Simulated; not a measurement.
# fluorite-type NiSi2 (0 0 1) on silicon (0 0 1), half a monolayer of Se at both interfaces (film strained to the substrate, faces as cut)

A periodic stack without vacuum, fluorite-type NiSi2 (0 0 1) on silicon (0 0 1), half a monolayer of Se at both interfaces (film strained to the substrate, faces as cut): substrate slab Si24, film Ni8Si16Se2, surface cells [[-2, 0], [-1, -1]] and [[-2, 0], [-1, -1]], film strained by +0.5 and +0.5 %, faces Si/Si and Si/Ni as cut (like faces can put a slab off its formula).

The start was prepared with a machine-learned potential, and the result is one local minimum, with the in-plane cell held and forces under 0.04 eV/Å; the film can end far from its bulk form.

Level of theory: PBE (plane waves to 420 eV, PAW). No spin–orbit coupling; the runs are not spin-polarised; PBE gaps are too small against experiment. Its k-point mesh 4×7×1, Fermi–Dirac width 0.05 eV.

- interface area: 29.9 Å²
- period: 29.34 Å
- gaps between the outermost planes at the two interfaces: 0.43 and 0.32 Å
- Se–Si contacts across the interfaces within 1.22 times the sum of covalent radii: 4, mean 2.41 Å
- Ni–Si contacts across the interfaces within 1.22 times the sum of covalent radii: 2, mean 2.47 Å
- estimate of the barrier: withheld, since the two interfaces are unlike

```xyz
50
Lattice="7.7328 -0.0028 0.2153 -0.0014 3.8665 0.1014 4.1157 1.1626 29.5109" Properties=species:S:1:pos:R:3 pbc="T T T"
Si     4.1401     4.3047     1.7585
Si     8.5524     4.3087     1.6044
Si     2.7078     4.3559    -0.2124
Si     6.3117     4.3226     0.9202
Si     6.2609     2.3035     4.2887
Si     2.2978     2.2999     4.3472
Si     4.2327     2.3362     3.0456
Si     8.2877     2.3382     2.9629
Si     4.2217     4.1636     7.0787
Si     8.0508     4.1614     7.2291
Si     2.2802     4.1980     5.7336
Si     6.2052     4.2000     5.7351
Si     6.0618     2.1579     9.8099
Si     2.1897     2.1584     9.7542
Si     4.1637     2.1942     8.4058
Si     8.0314     2.1926     8.5326
Si     4.1158     4.0203    12.5422
Si     7.8563     4.0184    12.7010
Si     2.1507     4.0553    11.1950
Si     6.0361     4.0561    11.2025
Si     5.8164     2.0056    15.6983
Si     2.0053     2.0281    14.7786
Si     4.1699     2.0514    13.8528
Si     7.6126     2.0489    14.0355
Ni     3.9195     3.7750    22.1552
Ni     7.8212     3.7775    22.1236
Ni     5.8998     1.9162    19.4575
Ni     9.8068     1.9076    19.4978
Ni     3.7215     3.6440    27.0931
Ni     7.4418     3.6241    27.8424
Ni     5.9300     1.7728    24.7242
Ni     9.5667     1.7727    24.8609
Si     9.8108     3.8073    20.8877
Si     5.8846     3.8142    20.7991
Si     3.9488     1.8788    20.6980
Si     7.8101     1.8795    20.7307
Si     4.0464     1.9429    18.0343
Si     7.6539     1.9472    17.9766
Si     9.1098     3.8738    18.2933
Si     5.5883     3.8878    17.6952
Si     9.4378     3.6714    26.2162
Si     5.7827     3.6683    26.1981
Si     3.8815     1.7394    25.9495
Si     7.6456     1.7289    26.3863
Si     3.9132     1.8068    23.4375
Si     7.7914     1.8097    23.3882
Si     9.6465     3.7404    23.5794
Si     5.8829     3.7408    23.4582
Se     2.6565     3.9289    16.0951
Se     9.9252     3.5880    29.0182
```
